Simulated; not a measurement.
Terminations of the (100) face of antifluorite Mg2Si against the chemical potential of Si. Δμ(Si) runs from -0.48 eV (Mg-rich) to 0 (Si-rich), a span set by the bulk's formation energy; reservoirs: hcp Mg, silicon. Values are surface energies in J/m², without vibrational terms. Labels give the top and bottom planes; other terminations than these are not in the comparison.

The numbers are results of PBE (plane waves to 420 eV, PAW), not measurements.

Terminations: Si / Si (excess 1 Si); 2 Mg / 2 Mg (excess 2 Mg).

### Question
Which termination is lowest at each limit, and at what surface energy?

### Answer
Mg-rich: 2 Mg / 2 Mg (excess 2 Mg), 0.98 J/m²; Si-rich: 2 Mg / 2 Mg (excess 2 Mg), 1.17 J/m².
